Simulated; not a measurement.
Al3Sc (Cu3Au type, fully ordered), cell Sc8Al24, started from the crystal [in the run: it stayed crystalline; mean temperature 1467 K (target 1460 K)]; MD at a mean temperature of 1467 K and a mean pressure of 0.3 GPa, 5.1 ps sampled (in preparation the cell's shape was held), k-points: 2x2x2 mesh shifted by half a step, no spin polarisation or spin-orbit coupling.

Prepared at the same level. On the run's last frame a denser k-mesh moved the forces by 0.040 eV/Å rms, the static pressure by 0.10 GPa and the free energy by 5 meV/atom, which is about how far such values are converged. Warnings of the run: stress scf threshold loose, symmetry auto disabled.

Give the Al-Al-Sc angle; volume per atom; Al-Sc-Al angle; density; Sc-Al-Sc angle at the level PBE.


The Al-Al-Sc angle is mean 90°, spread 30°, most frequent near 58°. The volume per atom comes out as 18.6 Å³ and the Al-Sc-Al angle is mean 97°, spread 35°, most frequent near 58°. The density is 2.82 g/cm³ and the Sc-Al-Sc angle comes out as mean 116°, spread 38°, most frequent near 88°.
